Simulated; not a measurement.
A periodic model of amorphous Al36O54:

```
Al2O3
1.0
    9.73920     0.00000     0.00000
    0.00000     9.73920     0.00000
    0.00000     0.00000     9.73920
Al O
36 54
Direct
  0.01494   0.88017   0.25493
  0.25554   0.10427   0.40865
  0.14014   0.35349   0.53827
  0.55963   0.65733   0.98691
  0.33594   0.55334   0.75889
  0.89487   0.49857   0.56330
  0.76295   0.04918   0.38233
  0.19453   0.24513   0.02257
  0.04577   0.48078   0.82413
  0.85782   0.83840   0.01228
  0.70546   0.16190   0.91574
  0.10776   0.95103   0.96309
  0.97095   0.59961   0.28691
  0.75716   0.35458   0.33111
  0.68631   0.24666   0.63152
  0.12523   0.75747   0.74923
  0.21613   0.64847   0.05797
  0.45387   0.65285   0.26529
  0.30618   0.93686   0.18703
  0.80096   0.44874   0.04041
  0.61139   0.90790   0.11698
  0.42639   0.80914   0.70296
  0.66733   0.65392   0.52739
  0.20654   0.40207   0.25081
  0.52641   0.16212   0.21427
  0.19301   0.03064   0.68243
  0.41769   0.28833   0.72109
  0.39092   0.01724   0.89628
  0.82978   0.67423   0.78661
  0.93234   0.17762   0.14561
  0.46395   0.41090   0.41804
  0.66054   0.93233   0.65350
  0.93828   0.80283   0.52168
  0.23163   0.81735   0.46276
  0.00066   0.21005   0.75174
  0.47651   0.37355   0.01405
  0.52684   0.94969   0.77861
  0.51095   0.31380   0.56416
  0.57821   0.31545   0.29678
  0.03419   0.46280   0.42570
  0.40272   0.41165   0.85605
  0.08877   0.87478   0.60657
  0.89587   0.53061   0.91122
  0.28726   0.70396   0.62609
  0.37873   0.08782   0.27406
  0.88869   0.92637   0.39165
  0.09616   0.31608   0.88898
  0.26433   0.88590   0.81337
  0.06425   0.05597   0.81984
  0.62297   0.48209   0.01800
  0.82036   0.26396   0.02713
  0.44588   0.92812   0.05135
  0.58758   0.23156   0.78765
  0.11436   0.54609   0.16799
  0.34159   0.50957   0.32551
  0.99517   0.63407   0.68619
  0.10912   0.17222   0.58785
  0.32314   0.34148   0.10827
  0.30989   0.98078   0.53898
  0.99601   0.38401   0.67242
  0.73222   0.98535   0.99720
  0.73799   0.56225   0.67064
  0.27634   0.42112   0.64331
  0.84100   0.64964   0.44848
  0.77825   0.35812   0.50961
  0.15675   0.98175   0.31417
  0.99592   0.81017   0.89055
  0.81212   0.83115   0.66331
  0.39350   0.61604   0.08050
  0.56702   0.56899   0.40468
  0.63596   0.01933   0.25750
  0.24425   0.06983   0.02194
  0.18129   0.82544   0.09184
  0.72505   0.73330   0.92669
  0.08606   0.26595   0.16941
  0.91097   0.75172   0.16862
  0.07349   0.74099   0.38264
  0.97542   0.00102   0.10080
  0.18548   0.60432   0.87042
  0.82151   0.18163   0.75871
  0.54566   0.19912   0.03613
  0.25147   0.28727   0.40008
  0.32558   0.14104   0.77211
  0.56245   0.79807   0.57038
  0.68547   0.07716   0.54331
  0.59934   0.73427   0.16323
  0.35307   0.79832   0.31706
  0.83983   0.19242   0.30101
  0.46782   0.67046   0.81880
  0.83711   0.47417   0.21926
```

Methods: PBE, scalar-relativistic without spin-orbit coupling; r2SCAN, scalar-relativistic without spin-orbit coupling; HSE06, scalar-relativistic without spin-orbit coupling. Neutral PBE cell, which sets geometry, pressure and energy: sampling: a 2×2×2 Γ-centred mesh; Fermi-Dirac width 0.02 eV; no spin polarisation. Exact exchange is cut at the faces of this 10 Å cell, which leaves hybrid gaps a finite-size error.

It comes from a melt-quench run on a machine-learned potential (CHGNet), relaxed afterwards by DFT. O atoms were pushed apart under 1.9 Å during the dynamics, to hinder bonds among them. The hot cell started wider than the set density and was brought back towards it in steps. It is the lowest in DFT energy of 2 quenches. It is a model cell: composition and starting density were chosen by hand, and all elements were melted together. No dispersion term was used. Its density started from a set value of 3.30 and ended at 3.30 g/cm³. The quench (nominally 91 K/ps over its main leg) was far faster than any real one, so the model tends to hold more defects than a real film. A cell of this size samples the disorder only roughly. The volume was held where the preparation left it.

Give the pressure, the energy against reference phases and the spacing of the highest filled and lowest empty levels.


```yaml
Pressure on a 2×2×2 Γ-centred mesh: 2.50 GPa
Largest force and stress component on that mesh (the relaxation ran on the zone centre alone): 0.03 eV/Å and 4.4 GPa
Energy relative to corundum (lowest mix at this level among the phases computed, not always the ambient ones): 0.120 eV/atom
Level gap on a 2×2×2 Γ-centred mesh (PBE): 3.92 eV
Level gap at the zone centre (PBE): 3.92 eV
Level gap at the zone centre (r2SCAN): 4.63 eV
Level gap at the zone centre (HSE06): 5.68 eV
Distance between the nearest levels spread over more than a fifth of the atoms or a third of the atoms of their main element (six at least) (PBE, zone centre): 4.31 eV
```

At PBE and the zone centre, how localised are the states just below and above the Fermi level (participation number: the atoms over which a state spreads)?

The highest filled state is spread over 5.5 atoms' worth, largest on O49, with weights by element (charge in smoothed Voronoi cells) O 0.96, Al 0.04. The lowest empty state is spread over 81.1 atoms' worth, largest on Al32, with weights by element (charge in smoothed Voronoi cells) O 0.59, Al 0.41.

At PBE the levels at the filled edge of the gap are localised (band-tail or defect states), and the nearest spread-out levels lie 4.3 eV apart at the zone centre.

Neighbours within Al-Al 2.66 Å, Al-O 2.44 Å, O-O 1.58 Å count as bonded. Two cations that share two anions don't count as bonded, nor two that share one unless they lie closer than Al-Al 2.59 Å.

Added carriers, by PBE, scalar-relativistic without spin-orbit coupling on the zone centre alone. Charged cells keep the cell fixed and stand in a uniform background, with no image correction, at a width of 0.01 eV; where the count is odd the moment is locked at 1 μB, unless the neutral cell bore moments. Each starts from the undistorted neutral geometry alone. PBE's self-interaction favours spread-out carriers, so it can miss traps that a hybrid finds.

What happens at PBE when the cell takes an extra electron and the atoms relax?

Relaxation lowers the charged cell by 0.02 eV. The largest moves are Al32 0.02 Å, Al5 0.01 Å, O84 0.01 Å, Al21 0.01 Å. The level that holds the added charge spreads over 79.5 atoms' worth, most on Al32 (weight 0.02): a carrier spread over the cell. No bond crosses its cut-off with a change of over 0.15 Å (metal-metal contacts aside). Made neutral again at that geometry, the cell lies +0.02 eV from the neutral start.

What happens at PBE when the cell takes a hole and the atoms relax?

Relaxation lowers the charged cell by 0.13 eV. The largest moves are O67 0.06 Å, Al15 0.06 Å, O57 0.05 Å, O80 0.05 Å. The level that was emptied spreads over 8.0 atoms' worth, most on O49 (weight 0.27): a partly localised carrier. No bond crosses its cut-off with a change of over 0.15 Å (metal-metal contacts aside). Made neutral again at that geometry, the cell lies +0.28 eV from the neutral start.
